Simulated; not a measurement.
fcc Yb, treated with LDA (PAW).

Settings: plane-wave cutoff 520 eV, 12×12×12 k mesh, Fermi–Dirac smearing 0.1 eV, perturbation theory, no spin polarisation, scalar-relativistic PAW data made under PBE.

Computed at the level's own relaxed cell.

```
Yb
1.0
    0.00000     2.45692     2.45692
    2.45692     0.00000     2.45692
    2.45692     2.45692     0.00000
Yb
1
Direct
  0.00000   0.00000   0.00000
```

Harmonic phonon frequencies (cm⁻¹; i marks an imaginary mode):

```json
[
 {"q point": "X", "frequencies": "78 78 108"},
 {"q point": "L", "frequencies": "50 50 100"},
 {"q point": "W", "frequencies": "72 91 91"}
]
```

No imaginary mode appears at these points.
